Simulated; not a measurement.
Point defects in Pd

The reference is a 12-atom supercell of Pd in the fcc (Cu type) structure (space group Fm-3m, No. 225; a = 3.943 Å) at its relaxed geometry.

One neutral defect a cell, atoms relaxed at fixed cell. Se moves well off the centre of its site; arrangements A and B are the same off-centre state, with Se shifted in symmetry-equivalent directions.

The values are results of PBE (PAW; 420 eV plane waves; no spin-orbit coupling), not measurements.

| change | pressure | largest displacement of a host atom from its site in the perfect cell |
|---|---|---|
| perfect supercell | 0.1 GPa | – |
| Se on a Pd site (arrangement B) | 2.8 GPa | 0.06 Å |
| Ni on a Pd site | ___ | 0.04 Å |
| Se on a Pd site (arrangement A) | 2.8 GPa | 0.06 Å |
| Fe on a Pd site | -1.8 GPa | 0.04 Å |

### Question
Complete the table.

### Answer

- Ni on a Pd site, pressure: -2.9 GPa

The magnetic state is the one reached from the starting moments; the real material's order can differ, and small cells can't hold many antiferromagnetic ones. The cell is small, so the values are those of an ordered compound at a high defect concentration; dilute-limit values will differ. Spin-polarised in the final run: Ni on a Pd site and Fe on a Pd site; the other runs are not.
